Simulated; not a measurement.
# BeO: point defects

Take a 16-atom supercell of BeO in the wurtzite structure (space group P6_3mc, No. 186; a = 2.7118 Å, c = 4.4046 Å) at its relaxed geometry as the base.

One neutral defect a cell, atoms relaxed at fixed cell.

Level of theory: PBE (plane waves to 420 eV, PAW, no spin-orbit coupling).

| case | largest displacement of a host atom from its site in the perfect cell | pressure |
|---|---|---|
| perfect supercell | – | 0.0 GPa |
| O vacancy | (withheld) | -3.3 GPa |
| Te on a O site | (withheld) | 51.5 GPa |
| B on a Be site, symmetric start | 0.21 Å | 2.3 GPa |
| C on a O site | (withheld) | 9.3 GPa |

What belongs in the blanks?


- O vacancy, largest displacement of a host atom from its site in the perfect cell: 0.03 Å
- Te on a O site, largest displacement of a host atom from its site in the perfect cell: 0.76 Å
- C on a O site, largest displacement of a host atom from its site in the perfect cell: 0.20 Å

Other magnetic orders, which the real material may have, were not ruled out. The cell is small, so the values are those of an ordered compound at a high defect concentration; dilute-limit values will differ. A case with no gap was solved on a k-mesh chosen for an insulator, which is coarse for it. Defects with a symmetric start kept the site's symmetry and may sit on a saddle; the others started slightly shaken. Seeded moments were not kept for O vacancy, Te on a O site and B on a Be site.

The program is a first-principles code.
